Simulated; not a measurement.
Take ZrS2 in the CdI2 type structure (space group P-3m1, No. 164; a = 3.635 Å, c = 5.720 Å; layered, stacked along the Cartesian z axis) as the base.

It is then changed as follows: a hydrostatic pressure of 1.8 GPa.

Levels (PAW): PBE-D3(BJ) (420 eV, spin-orbit coupling left out); r2SCAN (500 eV, no spin-orbit coupling).

The geometry is relaxed with PBE-D3(BJ).

PBE-D3(BJ) smallest direct gap: 1.28 eV
PBE-D3(BJ) band gap: 0.43 eV
PBE-D3(BJ) hole mass: 0.19 mₑ along c, 2.2 mₑ across (at Γ)

### Question
Predict the smallest direct gap, band gap and hole mass from r2SCAN.

### Answer
The smallest direct gap grows by 0.29 eV, from 1.28 eV to 1.57 eV; the band gap rises by 0.29 eV to 0.72 eV; the hole mass changes from 0.19 mₑ along c, 2.2 mₑ across (at Γ) to 0.20 mₑ along c, 2.3 mₑ across (at Γ).

Single points use the geometry relaxed with PBE-D3(BJ). Their cutoffs differ, which shifts pressures a little. Load acts through the strain it causes; cell and atoms are relaxed under it. Masses are band curvatures over ±0.01 Å⁻¹ around the edge. Stability against distortions was not tested.
